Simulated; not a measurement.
Consider BN in the wurtzite structure (space group P6_3mc, No. 186).

```yaml
crystal:
  lattice:
    - [2.52320, 0.00000, 0.00000]
    - [-1.26160, 2.18516, 0.00000]
    - [0.00000, 0.00000, 4.17514]
  atoms:
    - { symbol: B, position: [0.33333, 0.66667, 0.00030] }
    - { symbol: B, position: [0.66667, 0.33333, 0.50030] }
    - { symbol: N, position: [0.33333, 0.66667, 0.37470] }
    - { symbol: N, position: [0.66667, 0.33333, 0.87470] }
```

Cartesian axes are those of the cell as printed.

Method: LDA, PAW, cutoff 420 eV, spin-orbit coupling left out.

One thing is altered: uniaxial strain ε_zz = +0.60 %, all other strain components held at zero; the atoms keep their fractional positions, which leaves forces of at most 0.004 eV/Å.

Q: How does this affect the stress?

A: The stress (xx, yy, zz, yz, xz, xy; compression positive) comes out as (-0.37, -0.37, -6.42, 0.00, 0.00, 0.00) GPa.

Q: What does the calculation give for the energy relative to the base after the change?

A: The energy increases by 0.7 meV/atom.

Stability against distortions was not tested.
